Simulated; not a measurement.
**Molecules adsorbed on Si(111):F**

The slab is Si(111) 1x1 surface, 6 top atoms, 3 bilayers, bottom bilayer H-capped and fixed, every top atom capped by F; cell 11.5 x 6.6 Å; about 7 Å thick over the host's atoms, 18 atoms held. Computed with PBE-D3(BJ) (plane waves to 420 eV, PAW). Energies are static, against the free molecule and the relaxed surface, one molecule a surface cell, each from one prepared geometry; negative means bound. Cells are small and meshes coarse, so shifts of a tenth of an eV are possible. Spin was allowed only where an open shell was expected (on metallic slabs mostly not); no spin-orbit coupling or Hubbard U.

```
molecule  D3 part (eV)  adsorption energy (eV)
--------  ------------  ----------------------
Si2H6            -0.25                   -0.26
TMA              -0.38                   -0.40
F2               -0.05                   -0.07
GeH4             -0.16                   -0.16
SiH2Cl2          -0.24                   -0.23
HF               -0.06                       ?
```

Q: Fit the adsorption energy against its dispersion part for the complete rows, predict the missing entry, and say how much of the binding the dispersion term explains on this surface.

A: Means: D3 part -0.216, adsorption energy -0.224 eV; sum of products of deviations 0.0594, sum of squared deviations of the D3 part 0.0593; slope 1.00, intercept -0.01 eV, scatter 0.01 eV (root mean square). Prediction: 1.00 x (-0.06) + (-0.01) = -0.07 eV; computed: -0.12 eV, a miss of 0.05 eV. The line accounts for 99 % of the variance of the fitted rows.

Here TMA is trimethylaluminium monomer, Al(CH3)3.
